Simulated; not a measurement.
For L1₀ (CuAu-type) CoPt, PBEsol-D3(BJ) (plane waves, PAW) gives:

| Property | Value |
|---|---|
| equilibrium lattice constant a | 2.636 Å |
| c axis length | 3.624 Å |
| magnetic moment on the Co site | 1.82 μB |

Q: What does r²SCAN-D4 (plane waves, PAW) give for the same quantities?

A: 
- lattice constant a: 2.671 Å (rises by 1.3 %)
- lattice parameter c: 3.715 Å (increases by 2.5 %)
- magnetic moment on the Co site: 2.19 μB (grows by 0.37 μB)

For comparison: lattice constant a 2.694 Å (measured, temperature not stated, no zero-point or thermal correction, P4/mmm two-atom cell, a_fct/√2; as tabulated in Karoui et al. (2013), arXiv:1204.5845); lattice parameter c 3.707 Å (measured, temperature not stated, not corrected to a static lattice; as tabulated in Karoui et al. (2013), arXiv:1204.5845).

Changes are worked out from the printed values.

Unless a cell is named, each level is at its own relaxed cell (PBEsol-D3(BJ) 12.59, r²SCAN-D4 13.25 Å³/atom).

Levels without +SOC leave out spin–orbit coupling, which shifts energies and cells of such heavy elements.

Spin-polarised runs: PBEsol-D3(BJ) (parallel moments), r²SCAN-D4 (parallel moments).

The program's density-functional and Hartree–Fock values are scalar-relativistic unless marked +SOC, with PAW data made under PBE.
